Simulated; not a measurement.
# AlP: pressure −1 GPa

The parent structure is AlP in the zinc blende structure (space group F-43m, No. 216; a = 5.479 Å).

Now apply this change: hydrostatic tension (pressure −1 GPa).

Method: r2SCAN, no SOC. Settings: 10×10×10 k-points, 0.05 eV Fermi–Dirac smearing.

- Volume per atom = 20.79 Å³ (base 20.55 Å³)
- Density = 2.31 g/cm³ (base 2.34 g/cm³)
- Shortest interatomic distance = 2.381 Å (base 2.372 Å)
- Enthalpy H = E + PV relative to the base's energy = -0.13 eV/atom
- Band gap = 1.95 eV (base 1.93 eV)
- Gap character = indirect, Γ → X (base indirect, Γ → X)
- Smallest direct gap = 3.80 eV (base 3.91 eV)
- Width of the top valence band = 2.82 eV (base 2.85 eV)
- Electron mass = 0.77 mₑ along k, 0.25 mₑ across (at X) (base 0.76 mₑ along k, 0.25 mₑ across (at X))
- Hole mass (degenerate bands, along [100]) = 0.21, 0.55, 0.55 mₑ (at Γ) (base 0.22, 0.54, 0.54 mₑ (at Γ))
- Valley order (the lowest conduction-band minima on the path, energy above the VBM, named in the base's zone) = X along ⟨100⟩ 1.95 eV; L along ⟨111⟩ 3.24 eV (base X along ⟨100⟩ 1.93 eV; L along ⟨111⟩ 3.28 eV)

Final structure:

```
CELL_PARAMETERS angstrom
      0.00000     2.74960     2.74960
      2.74960     0.00000     2.74960
      2.74960     2.74960     0.00000
ATOMIC_POSITIONS crystal
  P  0.75000 0.75000 0.75000
  Al 0.00000 0.00000 0.00000
```

Load acts through the strain it causes; cell and atoms are relaxed under it. Masses are band curvatures over ±0.01 Å⁻¹ around the edge. Along k means along the line from Γ to the band edge. Stability against distortions was not tested.
